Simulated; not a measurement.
A 96-atom cell of Cl on the O site in polar orthorhombic ZrO2, charge +1, off equilibrium (a step of a relaxation). All values below come from PBE, PAW (plane waves to 420 eV). 2×2×2 shifted k-points, no spin polarisation. The relaxation began from host sites, with small random moves.

```
96
Lattice="10.648 0.000 0.000 0.000 10.196 0.000 0.000 0.000 10.256" Properties=species:S:1:pos:R:3 pbc="T T T"
Zr     0.211     1.389     1.319
Zr     2.492     1.353     3.899
Zr     2.767     3.757     1.337
Zr     5.165     3.748     3.887
O      0.770     0.307     3.123
Cl     1.217     2.732    -0.003
O      1.432     2.701     2.668
O      1.998     0.340     0.598
O      3.382     4.760     3.154
O      3.816     2.348     0.079
O      4.149     2.383     2.671
O      4.559     4.725     0.590
Zr     0.160     1.347     6.455
Zr     2.486     1.327     9.073
Zr     2.817     3.746     6.460
Zr     5.166     3.741     9.028
O      0.714     0.274     8.262
O      1.206     2.731     5.191
O      1.452     2.780     7.723
O      1.947     0.337     5.710
O      3.376     4.784     8.333
O      3.859     2.379     5.185
O      4.124     2.364     7.689
O      4.608     4.763     5.718
Zr     0.155     6.449     1.328
Zr     2.501     6.445     3.897
Zr     2.825     8.847     1.337
Zr     5.155     8.834     3.892
O      0.722     5.425     3.156
O      1.197     7.823     0.062
O      1.450     7.822     2.623
O      1.900     5.470     0.566
O      3.376     9.867     3.152
O      3.860     7.472     0.063
O      4.116     7.466     2.613
O      4.598     9.867     0.577
Zr     0.158     6.458     6.452
Zr     2.507     6.450     9.021
Zr     2.832     8.838     6.453
Zr     5.165     8.842     9.014
O      0.701     5.405     8.226
O      1.211     7.822     5.179
O      1.450     7.823     7.744
O      1.946     5.427     5.706
O      3.379     9.858     8.281
O      3.857     7.470     5.188
O      4.123     7.462     7.751
O      4.605     9.868     5.705
Zr     5.495     1.359     1.327
Zr     7.820     1.347     3.889
Zr     8.143     3.750     1.327
Zr    10.483     3.752     3.896
O      6.037     0.335     3.149
O      6.525     2.721     0.048
O      6.779     2.721     2.627
O      7.257     0.336     0.587
O      8.710     4.758     3.151
O      9.209     2.421     0.086
O      9.478     2.326     2.637
O      9.882     4.792     0.616
Zr     5.492     1.349     6.461
Zr     7.824     1.346     9.021
Zr     8.149     3.738     6.450
Zr    10.459     3.696     9.048
O      6.049     0.326     8.271
O      6.529     2.722     5.175
O      6.790     2.730     7.746
O      7.261     0.334     5.704
O      8.705     4.764     8.268
O      9.191     2.381     5.184
O      9.463     2.353     7.694
O      9.918     4.767     5.717
Zr     5.482     6.460     1.330
Zr     7.826     6.447     3.899
Zr     8.144     8.845     1.336
Zr    10.481     8.845     3.887
O      6.044     5.435     3.141
O      6.530     7.830     0.061
O      6.779     7.831     2.623
O      7.267     5.421     0.586
O      8.716     9.862     3.148
O      9.185     7.478     0.051
O      9.443     7.473     2.628
O      9.918     9.844     0.640
Zr     5.483     6.457     6.464
Zr     7.822     6.444     9.025
Zr     8.148     8.850     6.455
Zr    10.491     8.835     9.024
O      6.046     5.430     8.268
O      6.528     7.817     5.190
O      6.786     7.826     7.756
O      7.269     5.436     5.716
O      8.707     9.870     8.270
O      9.192     7.463     5.187
O      9.443     7.462     7.751
O      9.924     9.863     5.721
```

Question: Which atoms (counted from 1) feel the largest forces, and how much energy is released by the end of this relaxation?

Answer: 
| atom | Fx | Fy | Fz | size (eV/Å) |
|---|---|---|---|---|
| Zr64 | -7.33 | 6.40 | -7.86 | 12.51 |
| Zr1 | -5.43 | -6.86 | 6.38 | 10.83 |
| Zr14 | 4.62 | -4.53 | -5.37 | 8.41 |
| Zr3 | 5.26 | 3.16 | 3.86 | 7.25 |
| Cl6 | 3.59 | 2.38 | 1.66 | 4.62 |
| O19 | -0.33 | -0.93 | 1.41 | 1.72 |
Relaxation lowers the energy by 5.91 eV.
